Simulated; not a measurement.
# Thickness series in W

Base system: W in the bcc (W type) structure (space group Im-3m, No. 229; a = 3.1835 Å). Axes: x, y, z lie along the cube axes.

Free-standing slabs (1 atom(s) a layer) normal to [110] with 15 Å of vacuum; in-plane cell held at bulk.

Computed with PBE (PAW, no SOC).

Notes on the quantities. excess energy per area of both faces: slab less bulk energy over the cell's area: twice a surface energy; uncertain by up to 0.2 J/m²; layer's space group: with vacuum.

```tsv
case	excess energy per area of both faces	thickness between the outermost nuclei	layer's space group
1 layer	–	–	Cmmm (No. 65)
2 layers	6.23 J/m²	2.07 Å	Cmme (No. 67)
3 layers	___	4.36 Å	Cmmm (No. 65)
4 layers	6.6 J/m²	6.62 Å	Cmme (No. 67)
5 layers	6.6 J/m²	8.86 Å	Cmmm (No. 65)
6 layers	6.6 J/m²	11.10 Å	Cmme (No. 67)
7 layers	6.6 J/m²	13.36 Å	Cmmm (No. 65)
```

Question: What belongs in the blanks?

Answer: 
- 3 layers, excess energy per area of both faces: 6.7 J/m²

Slab and bulk use different k-meshes, which limits the precision of the excess energy. No phonon test of stability was made. The final runs are not spin-polarised.
